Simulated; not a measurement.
Worked example: self-consistent single point of the (001) slab of CsCaH3 (cut from a parent of space group no. 221; 10 atoms in the cell).

Computed with LDA (PW92), default PAW files made with PBE (plane waves).

The change in words: vacuum of 6 angstrom (first run: 14 Å); efield.axis: default → 3; efield.dipole_correction: default → true. Reference geometry:
```
CELL_PARAMETERS angstrom
      4.59808     0.00000     0.00000
      0.00000     4.59808     0.00000
      0.00000     0.00000    20.89709
ATOMIC_POSITIONS crystal
  Cs 0.00000 0.00000 0.44499
  Ca 0.50000 0.50000 0.33498
  H  0.50000 0.00000 0.33498
  H  0.00000 0.50000 0.33498
  H  0.50000 0.50000 0.44499
  Cs 0.00000 0.00000 0.66502
  Ca 0.50000 0.50000 0.55501
  H  0.50000 0.00000 0.55501
  H  0.00000 0.50000 0.55501
  H  0.50000 0.50000 0.66502
```

Reference input (self-consistent single point, DFT, LDA (PW92), plane waves, default PAW files made with PBE): basis.ecutwfc = 420 eV; kpoints.mp_grid.grid = 5 5 1; hamiltonian.xc = lda; hamiltonian.pseudopotentials = {kind: paw} (the program's default PAW files); scf.occupations.method = fermi_dirac; scf.occupations.width = 0.05 eV. This run's input differs from it in these lines:

Input:
```diff
@@ -5,14 +5,14 @@
     - [0.000000, 4.598084, 0.000000]
-    - [0.000000, 0.000000, 20.897092]
+    - [0.000000, 0.000000, 12.897085]
   atoms:
-    - { symbol: Cs, position: [0.000000, 0.000000, 0.444990] }
-    - { symbol: Ca, position: [0.500000, 0.500000, 0.334975] }
-    - { symbol: H, position: [0.500000, 0.000000, 0.334975] }
-    - { symbol: H, position: [0.000000, 0.500000, 0.334975] }
-    - { symbol: H, position: [0.500000, 0.500000, 0.444990] }
-    - { symbol: Cs, position: [0.000000, 0.000000, 0.665025] }
-    - { symbol: Ca, position: [0.500000, 0.500000, 0.555010] }
-    - { symbol: H, position: [0.500000, 0.000000, 0.555010] }
-    - { symbol: H, position: [0.000000, 0.500000, 0.555010] }
-    - { symbol: H, position: [0.500000, 0.500000, 0.665025] }
+    - { symbol: Cs, position: [0.000000, 0.000000, 0.410868] }
+    - { symbol: Ca, position: [0.500000, 0.500000, 0.232611] }
+    - { symbol: H, position: [0.500000, 0.000000, 0.232611] }
+    - { symbol: H, position: [0.000000, 0.500000, 0.232611] }
+    - { symbol: H, position: [0.500000, 0.500000, 0.410868] }
+    - { symbol: Cs, position: [0.000000, 0.000000, 0.767389] }
+    - { symbol: Ca, position: [0.500000, 0.500000, 0.589132] }
+    - { symbol: H, position: [0.500000, 0.000000, 0.589132] }
+    - { symbol: H, position: [0.000000, 0.500000, 0.589132] }
+    - { symbol: H, position: [0.500000, 0.500000, 0.767389] }
 basis:
@@ -24,2 +24,5 @@
   pseudopotentials: { kind: paw }
+efield:
+  axis: 3
+  dipole_correction: true
 scf:
@@ -29,3 +32,2 @@
   eigenvalues: true
-  stress: true
```

Output, abridged:

```
SCF iter   1: F=—  HF=-14652.075737 eV  |F-HF|=—  |Δ(HF+E_count)|=         —  Δρ=8.12e-3  dr2=1.67e-1  ethr=1.77e-3  p=0.068 e·Å  D=4.54e-2 V/Å  ΔV_dip=-0.59 eV  dr2_dipole=2.29e-3  V_vac-E_F(+/−)=2.12/2.84 eV  ⟨swp⟩=10.3  Hψ=1183  notcnv=0  defer=2
all-band conjugate gradients solve this SCF's bands
efield: sawtooth ramp at fractional position 0.9500 (placed from the atoms, in the widest stretch of the axis that holds none …
   [... lines left out ...]
WARN: efield: at this solve's end the planar-averaged density reaches 2.49e-2 e/Å³ inside the ramp window [0.8725, 0.1275] (bound 1e-5 e/Å³) …
SCF 1 converged in 7 iterations: F = -14652.018786 eV  dr2 = 3.48e-8
Free energy (F): -14652.018786 eV
Internal energy: -14652.018786 eV  (E = F + TS)
E sigma→0 (E₀):  -14652.018786 eV
Fermi energy:    2.453054 eV
Dipole field:    D = 0.032579 V/Å  (p = 0.049094 e·Å, saw-weighted, corrected)
Work function:   Φ+ = withheld (plateau slope 1.8e0 eV/Å)   Φ− = withheld (plateau slope 7.7e-1 eV/Å)
Levels:          The Fermi level and band energies are counted from a zero that moves with the ramp; work functions are not
Vacuum region:   at the solve's end the planar-averaged density reaches 2.49e-2 e/Å³ inside the ramp window [0.8725, 0.1275] (bound 1e-5 e/Å³)
--- Forces (eV/Å), atoms counted from 1 ---
  atom   1  Cs    -0.00000000     0.00000000    -0.12132092
  atom   2  Ca     0.00000000     0.00000000     0.40430891
   [... lines left out ...]
  atom   4  H     -0.00000000     0.00000000     0.02909121
  atom   5  H      0.00000000     0.00000000    -0.13972109
  atom   6  Cs     0.00000000     0.00000000    -0.18659185
  atom   7  Ca    -0.00000000     0.00000000     0.05291274
  atom   8  H      0.00000000     0.00000000     0.02712456
  atom   9  H      0.00000000     0.00000000     0.02712456
  atom  10  H      0.00000000     0.00000000    -0.12923820
```

The run converged in 7 iterations. Against the reference run the free energy goes down by 1.3 meV/atom, the largest force goes from 0.445 to 0.404 eV/Å and the gap on the mesh goes from 2.901 to 2.725 eV. These shifts don't measure the dipole correction alone: the vacuum was thinned at the same time, and at 6 Å the correction's ramp lies in the slab's own electron density, as the warning says. A sound dipole correction needs a thicker vacuum.

The starting cell comes from a database of computed structures (which also holds hypothetical and non-ambient phases and stackings), without a prior relaxation at this level. The slab is cut from that crystal, and its faces are unrelaxed. Its lattice was rescaled by up to half a per cent.
